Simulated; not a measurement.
Input and output of a self-consistent single point for KNiI3 (Pm-3m, 5 atoms in the cell) (unnamed code)

Method of the run: PBE (plane waves, PAW; the unnamed code).

Input:

Unnamed-code input:
```yaml
# KNiI3
crystal:
  lattice:
    - [5.35586700, 0.00000000, 0.00000000]
    - [0.00000000, 5.35586700, 0.00000000]
    - [0.00000000, 0.00000000, 5.35586700]
  atoms:
    - { symbol: K, position: [0.00000000, 0.00000000, 0.00000000] }
    - { symbol: Ni, position: [0.50000000, 0.50000000, 0.50000000], spin: 2.0 }
    - { symbol: I, position: [0.00000000, 0.50000000, 0.50000000] }
    - { symbol: I, position: [0.50000000, 0.50000000, 0.00000000] }
    - { symbol: I, position: [0.50000000, 0.00000000, 0.50000000] }
kpoints:
  mp_grid: { grid: [5, 5, 5] }
hamiltonian:
  xc: pbe
  pseudopotentials: { kind: paw }
magnetization:
  spin_polarized: true
scf:
  occupations: { method: fermi_dirac, width: 0.0073 Ry }
output:
  forces: true
  eigenvalues: true
  stress: true
```

Output (repeated stretches shortened):

```
WARN basis.ecutwfc = 420 eV, the default
WARN dft: RAYON_NUM_THREADS=1 ignored (pool sized by the plan → 1); use --threads N
Pseudopotentials: kind: paw
Pseudopotential: K, paw, valence charge 9
Pseudopotential: Ni, paw, valence charge 18
Pseudopotential: I, paw, valence charge 17
Crystal: 5 atoms, lattice volume = 153.635 Å³
Basis set: ecut = 420 eV, 2969 PW (Γ), exchange–correlation on 72×72×72 points (8 copies of the dense FFT grid, shifted against one another)
Bands: 48, of which v1, the nominal top of the filled ones, is band 39 counted from 1 (38 counted from 0)
Symmetry: 48 space group operations
Space group: Pm-3m (ITA 221), of the structure as read, at distance tolerance 5.4e-5 Å
Magnetic group: BNS 221.92 (UNI 1594), of the structure as read, at distance tolerance 5.4e-5 Å
k-points: 10 of 125
Initial density: superposition of atomic densities (chi_scale 0.1, normalization cell, long waves kept (reshape's long-wave potential 0.00 eV rms))
Starting moments: Σ|m| = 2 μB on 1 of 5 sites
Initial wavefunctions: pseudopotential atomic-orbital guess
Eigensolver: davidson
Functional: x = pbe(κ = 0.804, μ = 0.2195149727645171), c = pbe(β = 0.06672455060314922)
SCF iter   1: F=—  HF=-29919.009869 eV  |F-HF|=—  |Δ(HF+E_count)|=         —  Δρ=1.25e-1 (↑2.03e-2 ↓1.25e-1)  dr2=2.12e1  dr2_m=5.66e0  M=0.409 μB ∫|m|=0.409 μB  β_m=0.30  ethr=3.10e-3  ⟨swp⟩=10.9  Hψ=4594  notcnv=0  defer=1
Mixer restart at iter 1: flushing history
all-band conjugate gradients solve this SCF's bands
preconditioner: auto → Kerker (q_TF=auto, 2.437 Å⁻¹)
spin=Collinear: Kerker preconditioning applied to the charge; magnetization (m = ρ↑ − ρ↓) channel mixes plain (no charge-response kernel on spin).
SCF iter   2: F=—  HF=-29919.781545 eV  |F-HF|=—  |Δ(HF+E_count)|=   7.72e-1  Δρ=3.88e-2 (↑3.48e-2 ↓3.88e-2)  dr2=2.28e0  dr2_m=1.57e0  M=0.704 μB ∫|m|=0.706 μB  β_m=0.35  ethr=3.10e-3  ⟨swp⟩=3.5  Hψ=2336  notcnv=0  defer=43
   [... lines left out ...]
SCF iter  15: F=—  HF=-29918.907933 eV  |F-HF|=—  |Δ(HF+E_count)|=   1.04e-6  Δρ=1.26e-5 (↑9.19e-6 ↓1.26e-5)  dr2=6.19e-7  dr2_m=4.46e-9  M=-0.002 μB ∫|m|=0.002 μB  β_m=1.00  ethr=2.47e-9  ⟨swp⟩=2.5  Hψ=1783  notcnv=0  defer=38
SCF iter  16: F=—  HF=-29918.907933 eV  |F-HF|=—  |Δ(HF+E_count)|=   1.17e-8  Δρ=2.31e-6 (↑1.79e-6 ↓2.31e-6)  dr2=1.15e-8  dr2_m=4.39e-9  M=-0.001 μB ∫|m|=0.001 μB  β_m=1.00  ethr=7.94e-10  ⟨swp⟩=2.0  Hψ=1117  notcnv=0  defer=38
SCF iter  17: F=—  HF=-29918.907933 eV  |F-HF|=—  |Δ(HF+E_count)|=   2.07e-8  Δρ=1.40e-6 (↑4.34e-7 ↓1.40e-6)  dr2=2.69e-9  dr2_m=6.09e-10  M=-0.001 μB ∫|m|=0.001 μB  β_m=0.87  ethr=1.48e-11  ⟨swp⟩=2.9  Hψ=1815  notcnv=0  defer=38
SCF iter  18: F=-29918.907933 eV  HF=-29918.907933 eV  |F-HF|=7.51e-9  |Δ(HF+E_count)|=   2.55e-9  Δρ=1.30e-6 (↑1.30e-6 ↓1.07e-6)  dr2=8.49e-9  dr2_m=1.98e-11  M=-0.000 μB ∫|m|=0.000 μB  ethr=3.45e-12  ⟨swp⟩=12.5  Hψ=4487  notcnv=0
SCF 1 converged in 18 iterations: F = -29918.907933 eV  dr2 = 8.49e-9
Crystal: 5 atoms, lattice volume = 153.635 Å³
Initial density: read from a saved state, or passed on in memory by an earlier SCF of this step, an earlier step, the calling program or the single point that …
Starting moments: Σ|m| = 2 μB on 1 of 5 sites; this step starts from the density that it was given
Initial wavefunctions: those read from a saved state, or passed on in memory by an earlier step or the calling program
iter 1 solved again at ethr=1.09e-11 eV; its pass at ethr=1.28e-6 eV (dr2=8.50e-9 eV) is discarded
SCF iter   1: F=—  HF=-29918.907933 eV  |F-HF|=—  |Δ(HF+E_count)|=         —  Δρ=1.30e-6 (↑1.30e-6 ↓1.07e-6)  dr2=8.50e-9  dr2_m=2.03e-11  M=-0.000 μB ∫|m|=0.000 μB  ethr=1.09e-11  ⟨swp⟩=1.0  Hψ=4469  notcnv=0
preconditioner: auto → Kerker (q_TF=auto, 2.437 Å⁻¹)
spin=Collinear: Kerker preconditioning applied to the charge; magnetization (m = ρ↑ − ρ↓) channel mixes plain (no charge-response kernel on spin).
SCF iter   2: F=—  HF=-29918.920066 eV  |F-HF|=—  |Δ(HF+E_count)|=   1.21e-2  Δρ=9.96e-3 (↑3.13e-3 ↓9.96e-3)  dr2=2.23e-1  dr2_m=1.76e-2  M=0.545 μB ∫|m|=0.546 μB  ethr=1.28e-6  ⟨swp⟩=1.3  Hψ=4124  notcnv=0
SCF iter   3: F=—  HF=-29918.907034 eV  |F-HF|=—  |Δ(HF+E_count)|=   1.30e-2  Δρ=2.10e-3 (↑3.88e-4 ↓2.10e-3)  dr2=8.15e-3  dr2_m=1.14e-3  M=0.391 μB ∫|m|=0.392 μB  ethr=1.28e-6  ⟨swp⟩=1.0  Hψ=2886  notcnv=0
SCF iter   4: F=—  HF=-29918.907836 eV  |F-HF|=—  |Δ(HF+E_count)|=   8.02e-4  Δρ=1.39e-4 (↑5.73e-5 ↓1.39e-4)  dr2=9.48e-6  dr2_m=1.34e-5  M=0.151 μB ∫|m|=0.152 μB  ethr=1.28e-6  ⟨swp⟩=1.0  Hψ=2032  notcnv=0
an SCF towards Hund's moment on open shells that bore less, with the run's symmetry operations kept, reached no lower state that the run goes on to …
   [... lines left out ...]
WARN: the starting moments were not kept: the SCF closed with an absolute magnetisation of 2.8e-4 μB, where they sum to 2 μB in size (1 site) …
Absolute magnetization: 0.0003 μB (∫|ρ↑−ρ↓|, with the PAW one-centre terms)
Free energy (F): -29918.907933 eV
Fermi energy:    7.353938 eV
   [... lines left out ...]
  max |Σ_I F_I| component: 1.31e-28 eV/Å
--- Stress (GPa, compression-positive) ---
        2.542537       0.000000       0.000000
        0.000000       2.542537      -0.000000
        0.000000      -0.000000       2.542537
  P = ⅓ Tr σ = 2.5425 GPa (25.425 kbar)
  The stress holds the Pulay correction. Without it, at fixed plane waves, as pw.x and ABINIT print it: P = 2.5233 GPa
--- Band table (eV; the first three rows and the last of 20) ---
  k-point 0 ↑: bands = ["-95.2568", "-55.6859", "-55.6859", "-55.6859", "-37.3837", "-37.3813", "-37.3813", "-37.3250", "-37.3250", "-37.3250", "-37.3200", "-37.3200", "-37.3200", "-37.1579", "-37.1579", "-37.1579", "-37.1573", "-37.1573", [...]
  k-point 1 ↑: bands = ["-95.2568", "-55.6860", "-55.6860", "-55.6860", "-37.3835", "-37.3814", "-37.3813", "-37.3250", "-37.3246", "-37.3246", "-37.3205", "-37.3205", "-37.3200", "-37.1579", "-37.1579", "-37.1579", "-37.1573", "-37.1571", [...]
  k-point 2 ↑: bands = ["-95.2567", "-55.6860", "-55.6859", "-55.6859", "-37.3830", "-37.3816", "-37.3813", "-37.3250", "-37.3233", "-37.3233", "-37.3218", "-37.3218", "-37.3200", "-37.1579", "-37.1579", "-37.1579", "-37.1573", "-37.1567", [...]
  k-point 9 ↓: bands = ["-95.2570", "-55.6863", "-55.6863", "-55.6863", "-37.3819", "-37.3817", "-37.3817", "-37.3231", "-37.3228", "-37.3228", "-37.3222", "-37.3222", "-37.3220", "-37.1586", "-37.1576", "-37.1576", "-37.1566", "-37.1566", [...]
```

The run converged in 22 iterations.

The starting cell was generated: these elements placed on a structure prototype, without a prior relaxation; it need not be a known phase or ordering of this composition. Its lattice was rescaled by a random factor within 2.5 % of one. Spin-orbit coupling is off. The starting moments vanished: the run ended non-magnetic, which need not be the lowest state. The program warned that a starting moment was not kept. The unnamed code's pressure includes its estimate of the finite-basis (Pulay) stress.

Cost on one core of a shared machine: roughly 70 s.
